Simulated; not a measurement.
A computed series for MoTe2: response to strain

The parent structure is MoTe2 in the 2H-MoS2 type structure (space group P6_3/mmc, No. 194; a = 3.434 Å, c = 13.330 Å; layered, stacked along the Cartesian z axis). Axes: x lies along a and z along c of the hexagonal cell.

Strains are applied to the cell and any free atomic positions relax.

Levels (PAW): PBEsol-D3(BJ) (420 eV, no SOC); r2SCAN (500 eV, no SOC); HSE06 (420 eV, scalar-relativistic without spin-orbit coupling).

Band gaps by level, all at the geometries relaxed with PBEsol-D3(BJ):

```json
[
 {"case": "base", "PBEsol-D3(BJ)": "0.33 eV", "r2SCAN": "0.54 eV", "HSE06": "0.80 eV"},
 {"case": "uniaxial strain ε_xx = +3.05 %", "PBEsol-D3(BJ)": "0.31 eV", "r2SCAN": "(withheld)", "HSE06": "(withheld)"},
 {"case": "strain tensor (xx, yy, zz, yz, xz, xy) = (+1.96, −0.38, +0.05, −0.73, +1.17, −0.75) %", "PBEsol-D3(BJ)": "0.31 eV", "r2SCAN": "(withheld)", "HSE06": "(withheld)"}
]
```

Question: Some entries are withheld; estimate them.

Answer: 
- uniaxial strain ε_xx = +3.05 %, r2SCAN: 0.52 eV
- uniaxial strain ε_xx = +3.05 %, HSE06: 0.79 eV
- strain tensor (xx, yy, zz, yz, xz, xy) = (+1.96, −0.38, +0.05, −0.73, +1.17, −0.75) %, r2SCAN: 0.51 eV
- strain tensor (xx, yy, zz, yz, xz, xy) = (+1.96, −0.38, +0.05, −0.73, +1.17, −0.75) %, HSE06: 0.78 eV

Single points use the geometry relaxed with PBEsol-D3(BJ). The hybrid gap comes from the SCF mesh plus the semilocal run's edge points and a few special points and is an upper bound. Spin-orbit coupling, missing from the scalar runs, can matter with Te. No phonon test of stability was made. The D3 term's C6 switches between coordination references near this geometry, which can add small steps to energies.
